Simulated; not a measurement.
Structure of molten In9Ga9Zn9O36H2 (periodic cell): The frame is taken from the liquid, at a set temperature of 2300 K (mean kinetic temperature of the stretch 2357 K), run with the CHGNet potential and a short-range wall. O atoms were pushed apart under 1.9 Å during the dynamics, to hinder bonds among them. The volume is set by the preparation, not predicted. It is a model cell: composition and starting density were chosen by hand, and all elements were melted together. Formal charges leave 2 electrons over. The stretch lasted under a few ps.

```
Ga9In9Zn9H2O36
1.0
    9.40522     0.00000     0.00000
    0.00000     9.40522     0.00000
    0.00000     0.00000     9.40522
In Ga Zn O H
9 9 9 36 2
Direct
  0.44425   0.78907   0.45123
  0.09116   0.21277   0.09058
  0.86379   0.70925   0.30339
  0.30374   0.99702   0.71554
  0.04073   0.77838   0.60011
  0.20936   0.51091   0.17643
  0.92512   0.04243   0.71370
  0.40742   0.40378   0.85765
  0.45362   0.44095   0.42574
  0.64859   0.09373   0.46511
  0.06653   0.92431   0.94519
  0.32864   0.17600   0.36653
  0.61077   0.22476   0.72191
  0.78766   0.41474   0.01385
  0.78567   0.35119   0.32383
  0.07744   0.45245   0.51780
  0.14836   0.95591   0.31284
  0.76129   0.95084   0.05941
  0.18990   0.23879   0.70817
  0.50537   0.22390   0.07710
  0.06339   0.51574   0.86035
  0.41032   0.70611   0.76381
  0.58350   0.90986   0.21711
  0.31712   0.80499   0.07247
  0.64514   0.90430   0.75489
  0.73035   0.54817   0.64952
  0.59285   0.60162   0.10227
  0.37096   0.18689   0.81169
  0.86108   0.85449   0.73503
  0.27088   0.78580   0.62596
  0.94643   0.96599   0.12132
  0.54584   0.41553   0.64680
  0.17328   0.38080   0.99823
  0.29516   0.28793   0.51732
  0.95188   0.31692   0.43079
  0.63234   0.95501   0.93976
  0.61469   0.25142   0.90497
  0.75796   0.48543   0.18823
  0.09621   0.73591   0.86439
  0.59882   0.30306   0.40114
  0.39232   0.86860   0.89197
  0.21750   0.55417   0.39865
  0.00921   0.85979   0.40960
  0.35020   0.32457   0.21114
  0.03046   0.61384   0.23934
  0.69885   0.88888   0.43552
  0.90248   0.59022   0.50653
  0.57600   0.73134   0.64218
  0.56401   0.62515   0.33810
  0.71859   0.77277   0.15981
  0.16016   0.14051   0.29511
  0.46013   0.60069   0.97686
  0.55567   0.04856   0.64121
  0.08013   0.11677   0.87494
  0.79540   0.19417   0.63856
  0.39963   0.99008   0.36821
  0.88595   0.28798   0.12318
  0.15770   0.45906   0.71153
  0.12905   0.04101   0.59529
  0.85405   0.50339   0.86034
  0.64094   0.11535   0.20255
  0.34262   0.74963   0.25136
  0.21546   0.97996   0.10127
  0.92271   0.23516   0.48751
  0.09068   0.67830   0.31103
```

Computed with PBE, scalar-relativistic without spin-orbit coupling (plane waves to 420 eV, PAW). Sampling: the zone centre alone; Fermi-Dirac width 0.1 eV; no spin polarisation.

### Question
What static pressure (without the ions' kinetic part) does the frame have on this sampling and cutoff?

### Answer
5.27 GPa

### Question
Which atoms bear the largest forces, and how large is the r.m.s. force component?

### Answer
O40 (6.15 eV/Å along [0.78, -0.62, -0.06]), In3 (5.29 eV/Å along [-0.82, 0.39, 0.42]), In9 (4.92 eV/Å along [-0.60, 0.79, 0.15]), Ga18 (4.86 eV/Å along [0.90, 0.24, 0.37]), In7 (4.35 eV/Å along [0.32, 0.93, -0.16]), O37 (4.32 eV/Å along [0.21, 0.60, 0.77]), O58 (4.26 eV/Å along [0.28, -0.44, -0.85]), Zn27 (4.22 eV/Å along [0.43, 0.21, 0.88]). The r.m.s. component is 1.55 eV/Å.
